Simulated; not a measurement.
Al_N in an ideal free-standing model of monolayer AlN (start: the N site; 32-site cell, 2×2×1 Γ-centred sampling), charge 0. These are PBE, PAW (plane waves to 420 eV) values and carry that method's errors.

```
Item                                                  Result
--------------------------------------------  --------------
total energy of the defect cell               -14919.6905 eV
total energy of the perfect cell              -14771.7365 eV
μ(N) in N2 molecule in a box, atoms added −1    -384.0131 eV
μ(Al) in fcc Al, atoms added +1                 -537.5045 eV
Δμ(N), N-rich                                       0.000 eV
Δμ(Al), N-rich                                     -1.716 eV
```

Q: Work out the formation energy.

A: E_f = E(defect) − E(perfect) − Σ n μ = -147.954 − (-155.207) = 7.25 eV.
